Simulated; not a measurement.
The parent structure is TaAs (space group I4_1md, No. 109; a = 3.4631 Å, c = 11.7330 Å).

The other end (x = 1) is TaBi (space group I4_1md, No. 109; a hypothetical phase, not in the database extracts checked): 23.23 Å³/atom, gap zero; this end may not be an ambient phase.

Computed with Kohn–Sham DFT with the PBE functional, run with PAW and 420 eV plane waves, scalar-relativistic without spin-orbit coupling.

Now apply this change: Bi replaces 25.0 % of the As, ordered in a cell of 8 atoms (starting symmetry Pmm2) and fully relaxed.

Tabulated Pauling electronegativity and covalent radius: As 2.18, 1.19 Å; Bi 2.02, 1.48 Å.

Starting cell:

```
CELL_PARAMETERS angstrom
     -3.55328     0.00000     0.00000
      0.00000    -3.55328     0.00000
      0.00000     0.00000    12.03865
ATOMIC_POSITIONS crystal
  Ta 0.00000 0.00000 0.99912
  Ta 0.50000 0.50000 0.49912
  Ta 0.00000 0.50000 0.24912
  Ta 0.50000 0.00000 0.74912
  As 0.00000 0.00000 0.41688
  As 0.50000 0.50000 0.91688
  Bi 0.50000 0.00000 0.16688
  As 0.00000 0.50000 0.66688
```

Task: What happens to the mean first-shell distances, mixing energy and deviation of the volume from the linear?

Result: The mean first-shell distances amounts to As–Ta 2.649 Å (shortest As–Ta distance in TaAs 2.622 Å), Bi–Ta 2.851 Å (shortest Bi–Ta distance in TaBi 2.882 Å); the mixing energy amounts to +0.04 eV/atom (to 0.01 eV only: unlike meshes or grids) (against an end that may be hypothetical); the deviation of the volume from the linear (Vegard-type) interpolation amounts to 0.0 %.

These are small ordered cells, not random alloys; other orderings at the same x differ. With Bi and Ta present, leaving out spin-orbit coupling can change the band edges. No phonon test of stability was made. The final runs are not spin-polarised. The zero or small gap of Ta4BiAs3 and TaAs can change with the level of theory.
